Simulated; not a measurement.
composition Si3C, cell Si48C16, first heated far above this temperature, then brought to it, at a temperature that wasn't checked against the liquidus, so perhaps supercooled [in the run: it was liquid; mean temperature 2710 K (target 2810 K)]; MD at a mean temperature of 2710 K and a mean pressure of 0.8 GPa, 1.7 ps sampled (in preparation the cell's shape was held), k-points: one point, (1/4, 1/4, 1/4), no spin polarisation or spin-orbit coupling.

Prepared at the same level. The atoms began on random sites, so units and networks may differ from a laboratory melt's. Atoms moved only 2.6 Å² (mean square) in the hot stage, so mixing may be incomplete. The cell wasn't fully relaxed to the target pressure: the run's mean is 0.8 GPa. On the run's last frame a denser k-mesh moved the forces by 0.063 eV/Å rms, the static pressure by 0.03 GPa and the free energy by 6 meV/atom, which is about how far such values are converged. Warnings of the run: stress scf threshold loose, symmetry auto disabled.

What volume per atom; first peak of g(C-C) does r2SCAN run with an electronic-structure code give?


| Quantity | Result |
|---|---|
| volume per atom | 16.9 Å³ |
| first peak of g(C-C) | 1.37 Å, height 3.8 |
